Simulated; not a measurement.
# Several settings converged on a (111) slab of Na2S (cut from a parent of space group no. 225; 9 atoms in the cell)

```xyz
9
Lattice="4.6106 0.0000 0.0000 2.3053 3.9929 0.0000 0.0000 0.0000 23.4114" Properties=species:S:1:pos:R:3 pbc="T T T"
Na     0.0000     0.0000     7.0000
Na     4.6106     2.6619     8.8823
Na     2.3053     1.3310    10.7646
Na     0.0000     0.0000    12.6468
Na     4.6106     2.6619    14.5291
Na     2.3053     1.3310    16.4114
S      2.3053     1.3310     7.9412
S      4.6106     2.6619    11.7057
S      0.0000     0.0000    15.4702
```

Base method: PBE (plane waves, PAW).

Base settings: basis.ecutwfc = 30.9 Ry; kpoints.mp_grid.grid = 6 6 1; hamiltonian.xc = pbe; hamiltonian.pseudopotentials = {kind: paw} (the program's default PAW files); scf.occupations.method = fermi_dirac; scf.occupations.width = 0.0015 Ry.

The count of work is k-points × plane waves × bands × iterations; it is no time. 

**The vacuum**

The mesh stays at the base's, so the ladder's end is converged at best in this setting alone.

Only quantities that move along the ladder and can be compared are tabulated.

| vacuum between outermost atoms (Å) | free energy less the last step's (meV/atom) | largest difference of a force vector from the last step's (eV/Å) | gap on the mesh (eV) | count of work / last |
|---|---|---|---|---|
| 3.0 | -23.88 | 0.217 | 2.178 | 0.27 |
| 4.0 | -5.83 | 0.065 | 2.033 | 0.34 |
| 5.0 | -1.26 | 0.015 | 2.028 | 0.31 |
| 6.0 | -0.25 | 0.003 | 2.065 | 0.39 |
| 7.0 | -0.04 | 0.001 | 2.116 | 0.36 |
| 8.0 | 0.00 | 0.000 | 2.169 | 0.38 |
| 10.0 | 0.00 | 0.000 | 2.245 | 0.42 |
| 12.0 | 0.00 | 0.000 | 2.276 | 0.46 |
| 14.0 | 0.00 | 0.000 | 2.286 | 0.51 |
| 17.0 | 0.00 | 0.000 | 2.290 | 0.58 |
| 20.0 | 0.00 | 0.000 | 2.290 | 0.64 |
| 25.0 | 0.00 | 0.000 | 2.290 | 0.87 |
| 30.0 | 0.00 | 0.000 | 2.291 | 1.0 |

Smallest vacuum between outermost atoms (Å) that holds the forces within 0.005 eV/Å of the last step, with all finer ones: 6.0, at 0.39 of the last step's count of work; the step before is off by 0.015 eV/Å.

Smallest vacuum between outermost atoms (Å) that holds the free energy within 1 meV/atom of the last step, with all finer ones: 6.0, at 0.39 of the last step's count of work; the step before is off by 1.3 meV/atom.

Smallest vacuum between outermost atoms (Å) that holds the gap on the mesh within 0.01 eV of the last step, with all finer ones: 14.0; the step before is off by 0.015 eV.

**The plane-wave cutoff**

The mesh stays at the base's, so the ladder's end is converged at best in this setting alone.

Only quantities that move along the ladder and can be compared are tabulated.

```tsv
basis.ecutwfc	free energy less the last step's (meV/atom)	largest difference of a force vector from the last step's (eV/Å)	count of work / last
15.4 Ry	1438.12	0.023	0.15
18.4 Ry	296.56	0.009	0.16
21.7 Ry	42.64	0.002	0.21
26.1 Ry	1.83	0.000	0.28
30.9 Ry	0.54	0.000	0.30
37.1 Ry	0.16	0.000	0.40
46.3 Ry	0.04	0.000	0.56
61.7 Ry	0.00	0.000	1.0
```

Coarsest basis.ecutwfc that holds the free energy within 1 meV/atom of the last step, with all finer ones: 30.9 Ry, at 0.30 of the last step's count of work; the step before is off by 1.8 meV/atom.

Coarsest basis.ecutwfc that holds the forces within 0.02 eV/Å of the last step, with all finer ones: 18.4 Ry, at 0.16 of the last step's count of work; the step before is off by 0.023 eV/Å.

**The depth of the relaxed slab**

On a (111) slab of Na2S (cut from a parent of space group no. 225; 3 atoms in the cell), and deeper slabs.

In this ladder: relax = atoms; relax.f_tol = 0.02 eV/Å.

The mesh stays at the base's, so the ladder's end is converged at best in this setting alone.

Only quantities that move along the ladder and can be compared are tabulated.

| atoms | gap on the mesh (eV) | relaxation steps |
|---|---|---|
| 3 | 2.292 | 3 |
| 6 | 2.378 | 3 |
| 12 | 2.412 | 3 |
| 15 | 2.422 | 3 |

Smallest size that holds the gap on the mesh within 0.05 eV of the last step, with all finer ones: 6; the step before is off by 0.13 eV.

On the base run: the starting cell has typed, rounded lattice constants, without a prior relaxation at this level. The slab is cut from that crystal, and its faces are unrelaxed. Its lattice was rescaled by up to half a per cent. Spin polarisation is off, though cut faces can carry moments; a gap of a slab can lie between surface states.

Left out of this page: 1 run of the series outside the window shown, repeating another row's setting, or not comparable.

Keys are those of the program.
